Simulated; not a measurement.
```xyz
16
Lattice="4.0619 0.0000 0.0000 -2.0309 3.5177 0.0000 0.0000 0.0000 26.7257" Properties=species:S:1:pos:R:3 pbc="T T T"
Ge     0.0000     0.0000     0.0038
Ge     0.0000     0.0000     2.5132
Ge     0.0000     4.6902     3.3500
Ge     0.0000     4.6902     5.8369
Ge     0.0000     2.3451     6.6738
Ge     0.0000     2.3451     9.1832
Ge     0.0000     4.6902    10.0221
Ge     0.0000     4.6902    12.5277
Ge     0.0000     2.3451    13.3666
Ge     0.0000     2.3451    15.8760
Ge     0.0000     4.6902    16.7129
Ge     0.0000     4.6902    19.1998
Ge     0.0000     0.0000    20.0367
Ge     0.0000     0.0000    22.5461
Ge     0.0000     4.6902    23.3850
Ge     0.0000     4.6902    25.8905
```

The numbers are results of PBE (plane waves to 420 eV, PAW), not measurements. Scalar-relativistic, without spin–orbit coupling; PBE gaps are too small against experiment. Its k-point mesh 12×12×2, Fermi–Dirac width 0.01 eV.

Problem. Which polytype is this, and how does it compare with the cubic form?

Solution. Ge 8H (hchhhchh), stacking ACBCBCAC, hexagonality 75 %, space group P6_3/mmc (a stacking that need not occur in nature); +13.1 meV/atom against 3C, layer spacing over a = 0.8225 (ideal 0.8165).
